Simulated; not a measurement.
Start from AlSb in the zinc blende structure (space group F-43m, No. 216; a = 6.226 Å). Axes: x, y, z lie along the cube axes.

The change: biaxial strain +4.28 %, plane normal [001], relaxed out of plane (Cartesian); in-plane vectors clamped, the third vector and the atoms free.

Levels (PAW): PBE (420 eV, without spin-orbit coupling); PBE+SOC (420 eV, with spin-orbit coupling).

The geometry is relaxed with PBE.

* **PBE lowest conduction level above the VBM at special points**: Γ 0.68 eV; N 0.80 eV; M 0.85 eV; S₀ 1.08 eV
* **PBE width of the top valence band**: 2.70 eV
* **PBE electron mass**: 0.051 mₑ out of plane, 0.063 mₑ in plane (at Γ)

Problem. Predict the lowest conduction level above the VBM at special points, width of the top valence band and electron mass from PBE+SOC.

Solution. The lowest conduction level above the VBM at special points goes from Γ 0.68 eV; N 0.80 eV; M 0.85 eV; S₀ 1.08 eV to Γ 0.56 eV; N 0.68 eV; M 0.72 eV; S₀ 0.96 eV; the width of the top valence band increases by 0.07 eV, from 2.70 eV to 2.77 eV; the electron mass changes from 0.051 mₑ out of plane, 0.063 mₑ in plane (at Γ) to 0.046 mₑ out of plane, 0.058 mₑ in plane (at Γ).

Single points use the geometry relaxed with PBE. The spin-orbit shifts are approximate. With Sb present, leaving out spin-orbit coupling can change the band edges. The levels and masses belong to the bands next to the band gap. Effective masses come from finite differences of ±0.01 Å⁻¹. Whether these cells are dynamically stable was not tested. Labels are those of the standard path for the cell's own space group.
